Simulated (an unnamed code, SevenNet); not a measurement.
# How the lattice parameter a of HgTe (P3₁21, No. 152, 6 atoms in the cell; start mp-358; a measured phase of this formula has another space group) moves with the method

No measured value is used here.

```csv
level (code),value (Å)
SevenNet-l3i5,4.690
LDA (unnamed code),4.438
PBE (unnamed code),4.745
PBEsol (unnamed code),4.513
r²SCAN (unnamed code),4.679
```

Density-functional levels without +SOC have no spin–orbit coupling. SevenNet-l3i5, PBE: the relaxation could not lower the start's symmetry, so the cell can be a saddle point above a distorted one. Cutoffs differ between the levels. The unnamed code's density-functional and Hartree–Fock values are scalar-relativistic unless marked +SOC, with PAW data made under PBE.

Machine-learned potentials (SevenNet-l3i5) are trained on DFT data: a solid inside that data is no test of them.

A start named mp-… is a Materials Project structure, which need not be a measured phase.

The unnamed code is a program for electronic structure.
